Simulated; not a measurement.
The parent structure is ZnGeP2 in the chalcopyrite structure (space group I-42d, No. 122; a = 5.424 Å, c = 10.710 Å). Axes: x, y, z lie along a, b, c of the conventional cell.

Calculations: PBEsol, PAW, 420 eV (without spin-orbit coupling), earlier PAW set.

Strains are applied to the cell and any free atomic positions relax; under biaxial strain the out-of-plane vector relaxes too.

One change was made to it. Results:

```json
[
 {"quantity": "valence-band top at Γ (three highest levels, from the VBM)", "base": "0.00, -0.07, -0.07 eV", "after": "0.00, -0.13, -0.17 eV"},
 {"quantity": "band gap", "base": "1.07 eV", "after": "0.99 eV"},
 {"quantity": "energy relative to the base (free energy F)", "base": "0 meV/atom", "after": "+1.5 meV/atom"},
 {"quantity": "smallest direct gap", "base": "1.24 eV", "after": "1.19 eV"},
 {"quantity": "shortest interatomic distance", "base": "2.334 Å", "after": "2.327 Å"}
]
```

**Question.** Which of these changes matches the shifts?
A) tensor shear ε_yz = +0.96 %
B) biaxial strain −1.90 %, plane normal [001], relaxed out of plane
C) biaxial strain −0.56 %, plane normal [001], relaxed out of plane

**Answer.** A, tensor shear ε_yz = +0.96 %. For comparison, the valence-band top at Γ in the other runs: biaxial strain −1.90 %, plane normal [001], relaxed out of plane gives 0.00, 0.00, -0.14 eV; biaxial strain −0.56 %, plane normal [001], relaxed out of plane gives 0.00, -0.01, -0.01 eV.

No phonon test of stability was made.
